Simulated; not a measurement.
Start from GaP in the zinc blende structure (space group F-43m, No. 216; a = 5.439 Å). Axes: x, y, z lie along the cube axes.

Level of theory: Kohn–Sham DFT with the PBEsol functional, run with PAW and 420 eV plane waves, spin-orbit coupling left out.

Modification: the cell is scaled by 1.0100 in all directions; the atoms relax in the strained cell.

**Question.** Predict the stress tensor and what it implies for the stiffness.

**Answer.** Stress of the strained cell less that of the base (GPa, compression positive):
```
  -2.37    0.00    0.00
   0.00   -2.37    0.00
   0.00    0.00   -2.37
```

Then B = −ΔP/(ΔV/V₀) with ΔV/V₀ = 0.0303 gives secant stiffness values (nonlinear terms included at this strain): B ≈ 78 GPa.

As a check, the harmonic strain energy −½ V₀ Δσ:ε is 4.5 meV/atom; the computed energy rise is 4.6 meV/atom.

No phonon test of stability was made.
